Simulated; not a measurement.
TiC (Fm-3m), PBEsol, DFPT electron-phonon coupling, linearised Boltzmann equation: phonon-limited resistivity 12.5 μΩ·cm at 300 K, 20.1 μΩ·cm at 400 K, Drude plasma energy 3.60 eV.

Estimate the electronic thermal conductivity at 300 K by the Wiedemann-Franz law (L₀ = 2.44×10⁻⁸ W·Ω/K²).

L₀T/ρ = 2.44×10⁻⁸ × 300/(12.5×10⁻⁸) = 58.6 W/(m·K). Inelastic scattering puts the true Lorenz number somewhat under L₀ near and below the Debye temperature.

What temperature coefficient of resistance follows, and how does it compare with 1/T?

(ρ₄₀₀ − ρ₃₀₀)/(100 K × ρ₃₀₀) = 6.08×10⁻³ K⁻¹, against 1/T = 3.33×10⁻³ K⁻¹ for a resistivity proportional to T. It lies higher because phonons are still being populated at 300 K; impurities would add a constant and lower it.

What is the classical skin depth at 10 GHz (nonmagnetic, μ₀ = 1.257×10⁻⁶ H/m)?

δ = √(ρ/(π f μ₀)) = 1780 nm.

A metal at this level (no band gap). Only scattering by harmonic phonons is included (no impurities, grain boundaries, electron-electron scattering or thermal expansion). Spin-orbit coupling is left out. Halving the electron mesh (32x32x32) moves the resistivity by up to 3 % at 300 K. Smearing 0.20 eV; phonons on a 6x6x6 q mesh, which this run doesn't test.
